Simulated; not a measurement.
Mg: stress against strain

Mg (hcp, P6_3/mmc, 22.538 Å³/atom at rest, c along z) under a strain ε along a direction in the basal plane (axis x), the other axes held. PBEsol in a plane-wave DFT program (PAW, default set), 420 eV, 21×21×11 Γ-centred mesh, Fermi-Dirac smearing 0.10 eV; ions are relaxed within the symmetry of each cell, save at strains of ±0.50 %, where they keep the fractional positions of the unstrained cell. Stress is positive for a compressed cell.

Here s stands for strain and y for stress xx.

```csv
strain (%),stress xx (GPa)
-1.50,1.10
-1.00,0.72
-0.50,0.36
0.00,0.00
0.50,-0.35
1.00,-0.65
1.50,-0.96
3.00,?
```

Question: Using a straight line, estimate the missing y at s = 3.00 from the other rows, showing the fit.

Answer: Means: s 0, y 0.031. About the means, the sum of products is -4.8150 and the sum of squares of s is 7.0000; the slope is their ratio. Least squares gives y = 0.031 - 0.6879·s. Residuals (row less fit): 0.037, 0.001, -0.015, -0.031, -0.037, 0.007, 0.041; standard error 0.034 (degrees of freedom: 5). The slope gives the elastic constant C11 = 69 ± 1.3 GPa. At the withheld row, y = 0.031 - 0.6879 × 3.0 = -2.033 GPa. The calculation gives -1.73 GPa, 0.303 GPa above the prediction (10.7 % of the range of y in the table). The row lies outside the fitted rows, so this is an extrapolation. From the scatter of the fitted rows alone, a prediction at this place has a standard error of 0.052 GPa, so the miss is 5.8 times that.

One order more, fitted to all 13 runs of the series, follows each within 0.02, so the miss is the next term of a smooth law. In a metal these values are sensitive to mesh and smearing; energies are taken to zero smearing, stresses follow the free energy. Rows are the converged runs of the series near zero and its far end; series whose fitted rows scatter by over a few per cent of the range, as at a crossing or softening among them, aren't shown in this form. Most that stay on the fit to the last digits aren't either.
